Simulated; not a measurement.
**Fault energy along a straight shift: fcc Rh, (100) plane**

A periodic column of 7 atoms of fcc Rh, 13.4 Å high, is shifted on one (100) plane along ½⟨110⟩ by a part s of the full lattice translation (2.71 Å), which needn't be a system on which this crystal slips. Atoms relax along the normal alone. The height of the cell is held, which stores elastic energy in the column and can raise γ by a tenth or more near the midpoint. γ counts from the perfect crystal, is rounded to 10 mJ/m² and is symmetric about s = 0.5. Two Fourier terms, γ = A·sin²(πs) + B·sin²(2πs), make γ/x = (A + 4B) - 4B·x a line in x = sin²(πs), since sin²(2πs) = 4x(1 - x). All values below come from PBE (plane waves to 420 eV, PAW). All rows share a 15×15×3 k mesh and Fermi-Dirac smearing of 0.1 eV (energies taken to zero smearing), without spin polarisation or spin-orbit coupling. Tilting the cell moves the k points along the normal.

```
s         x  γ/x (J/m²)  γ (mJ/m²)
----  -----  ----------  ---------
0.10  0.095        2.63        250
0.16  0.232        2.24        520
0.22  0.406        1.90        770
0.28  0.594        1.60        950
0.34  0.768        1.38       1060
0.50  1.000           ?          ?
```

The 5 complete rows are fitted with a straight line, γ/x against x. With u = x - 0.42, the rows have u = -0.32500, -0.18800, -0.01400, 0.17400, 0.34800. Means: u -0.0010000, γ/x 1.950. About the means, the sum of products is -0.53408 and the sum of squares of u is 0.29254; the slope is their ratio. Least squares gives γ/x = 1.948 - 1.826·u. Residuals (row less fit): 0.089, -0.051, -0.074, -0.030, 0.067; standard error 0.084 (degrees of freedom: 3). The slope is -4B, so B = 0.46 J/m².

Task: What does the fit predict for γ/x at x = 1.000, and how far is the calculated value from it?

Result: u = 0.58000, so γ/x = 1.948 - 1.826 × 0.58000 = 0.889 J/m². The calculation gives 1.13 J/m², 0.241 J/m² above the prediction (16.1 % of the range of γ/x in the table). The row lies outside the fitted rows, so this is an extrapolation.

A run at s = 0.41 isn't shown. The withheld row is the midpoint of the path, where γ/x = γ = A; a path off this straight line can cost less. Only series are tabulated that rise all the way to the midpoint and whose fitted rows scatter about the line by under 15 % of the table's range (standard error). Where residuals curve, a third Fourier term may be missing.

Each row is one calculation, so residuals can be the form's limits or numerical noise.
